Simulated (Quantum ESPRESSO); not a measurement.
Output of a Quantum ESPRESSO run (abridged):

```
     file Zn.pz-dn-kjpaw_psl.1.0.0.UPF: wavefunction(s)  4S 3D renormalized
     file Cu.pz-dn-kjpaw_psl.1.0.0.UPF: wavefunction(s)  4S 3D renormalized
     G-vector sticks info
     --------------------
     sticks:   dense  smooth     PW     G-vecs:    dense   smooth      PW
     Sum         793     529    177                17071     9171    1743

     bravais-lattice index     =            0
     lattice parameter (alat)  =       5.5190  a.u.
     unit-cell volume          =     168.1088 (a.u.)^3
     number of atoms/cell      =            2
     number of atomic types    =            2
     number of electrons       =        23.00
     number of Kohn-Sham states=           16
     kinetic-energy cutoff     =      55.0000  Ry
     charge density cutoff     =     330.0000  Ry
     scf convergence threshold =      1.0E-09
     mixing beta               =       0.4000
     number of iterations used =            8  plain     mixing
     Exchange-correlation= SLA  PZ   NOGX NOGC
                           (   1   1   0   0   0   0   0)

     crystal axes: (cart. coord. in units of alat)
               a(1) = (   1.000000   0.000000   0.000000 )
               a(2) = (   0.000000   1.000000   0.000000 )
               a(3) = (   0.000000   0.000000   1.000000 )

     reciprocal axes: (cart. coord. in units 2 pi/alat)
               b(1) = (  1.000000  0.000000  0.000000 )
               b(2) = (  0.000000  1.000000  0.000000 )
               b(3) = (  0.000000  0.000000  1.000000 )

     ./Zn.pz-dn-kjpaw_psl.1.0.0.UPF
     Pseudo is Projector augmented-wave + core cor, Zval = 12.0
     Shape of augmentation charge: PSQ
     Using radial grid of 1201 points,  6 beta functions with:
     Q(r) pseudized with 0 coefficients

     ./Cu.pz-dn-kjpaw_psl.1.0.0.UPF
     Pseudo is Projector augmented-wave + core cor, Zval = 11.0
     Shape of augmentation charge: PSQ
     Using radial grid of 1199 points,  6 beta functions with:
     Q(r) pseudized with 0 coefficients

     atomic species   valence    mass     pseudopotential
     Zn               12.00    65.38000     Zn( 1.00)
     Cu               11.00    63.54600     Cu( 1.00)

     No symmetry found

   Cartesian axes

     site n.     atom                  positions (alat units)
         1        Zn     tau(   1) = (   0.4916300   0.4964890   0.5083850  )
         2        Cu     tau(   2) = (   0.0083700   0.0035110  -0.0083850  )

     number of k points=   365  Marzari-Vanderbilt smearing, width (Ry)=  0.0037

     Number of k-points >= 100: set verbosity='high' to print them.

     Dense  grid:    17071 G-vectors     FFT dimensions: (  32,  32,  32)

     Smooth grid:     9171 G-vectors     FFT dimensions: (  27,  27,  27)

     Initial potential from superposition of free atoms

     starting charge      22.9972, renormalised to      23.0000

     Self-consistent Calculation

     iteration #  1     ecut=    55.00 Ry     beta= 0.40
     Davidson diagonalization with overlap
     ethr =  1.00E-02,  avg # of iterations =  3.7

     Threshold (ethr) on eigenvalues was too large:
     Diagonalizing with lowered threshold

     Davidson diagonalization with overlap
     ethr =  3.43E-04,  avg # of iterations =  2.1

     total energy              =    -446.34415656 Ry
     estimated scf accuracy    <       0.08756027 Ry

     iteration #  2     ecut=    55.00 Ry     beta= 0.40
     Davidson diagonalization with overlap
     ethr =  3.81E-04,  avg # of iterations =  2.1

     total energy              =    -446.36683360 Ry
     estimated scf accuracy    <       0.10282486 Ry

     iteration #  3     ecut=    55.00 Ry     beta= 0.40
     Davidson diagonalization with overlap
     ethr =  3.81E-04,  avg # of iterations =  2.0

     total energy              =    -446.38001184 Ry
     estimated scf accuracy    <       0.00098881 Ry

   [... 5 blocks of this kind left out ...]

     iteration #  9     ecut=    55.00 Ry     beta= 0.40
     Davidson diagonalization with overlap
     ethr =  9.21E-10,  avg # of iterations =  1.6

     total energy              =    -446.38016145 Ry
     estimated scf accuracy    <       0.00000001 Ry

     iteration # 10     ecut=    55.00 Ry     beta= 0.40
     Davidson diagonalization with overlap
     ethr =  4.45E-11,  avg # of iterations =  3.8

     End of self-consistent calculation

     Number of k-points >= 100: set verbosity='high' to print the bands.

     the Fermi energy is    12.5601 ev

!    total energy              =    -446.38016145 Ry
     estimated scf accuracy    <          4.8E-10 Ry
     smearing contrib. (-TS)   =       0.00002574 Ry
     internal energy E=F+TS    =    -446.38018720 Ry

     The total energy is F=E-TS. E is the sum of the following terms:
     one-electron contribution =     -78.75168704 Ry
     hartree contribution      =      73.30150040 Ry
     xc contribution           =     -90.26823303 Ry
     ewald contribution        =    -174.53343771 Ry
     one-center paw contrib.   =    -176.12832981 Ry

     convergence has been achieved in  10 iterations

     Forces acting on atoms (cartesian axes, Ry/au):

     atom    1 type  1   force =     0.00754739    0.00302065   -0.00756241
     atom    2 type  2   force =    -0.00754739   -0.00302065    0.00756241

     Total force =     0.015702     Total SCF correction =     0.000006

          total   stress  (Ry/bohr**3)                   (kbar)     P=      -80.31
  -0.00054905   0.00000938  -0.00002228          -80.77        1.38       -3.28
   0.00000938  -0.00053956  -0.00000939            1.38      -79.37       -1.38
  -0.00002228  -0.00000939  -0.00054909           -3.28       -1.38      -80.77

   JOB DONE.
```

Task: Reconstruct the input of this run.

Result: Other spellings and defaults could give the same log, and not every line can be read from it. The input that was run (DFT, LDA (PZ), plane waves, PSlibrary PAW (LDA) pseudopotentials):

```fortran
&CONTROL
  calculation = 'scf'
  prefix = 'zncu'
  outdir = './out'
  pseudo_dir = './'
  tprnfor = .true.
  tstress = .true.
/
&SYSTEM
  ibrav = 0
  nat = 2
  ntyp = 2
  ecutwfc = 55
  ecutrho = 330
  occupations = 'smearing'
  smearing = 'marzari-vanderbilt'
  degauss = 0.0036749
/
&ELECTRONS
  conv_thr = 1.0d-9
  mixing_beta = 0.4
/
ATOMIC_SPECIES
Zn    65.3800  Zn.pz-dn-kjpaw_psl.1.0.0.UPF
Cu    63.5460  Cu.pz-dn-kjpaw_psl.1.0.0.UPF
ATOMIC_POSITIONS {angstrom}
Zn    1.43583000    1.45002095    1.48476381
Cu    0.02444500    0.01025405   -0.02448881
K_POINTS {automatic}
9 9 9  1 1 1
CELL_PARAMETERS {angstrom}
   2.92055000     0.00000000     0.00000000
   0.00000000     2.92055000     0.00000000
   0.00000000     0.00000000     2.92055000
```

The starting cell comes from a database of computed structures (which also holds hypothetical and non-ambient phases and stackings), without a prior relaxation at this level. Its atoms were displaced at random from the sites of space group no. 221. Spin polarisation is off. With a pressure of about -8 GPa the cell is away from its equilibrium volume at this level.
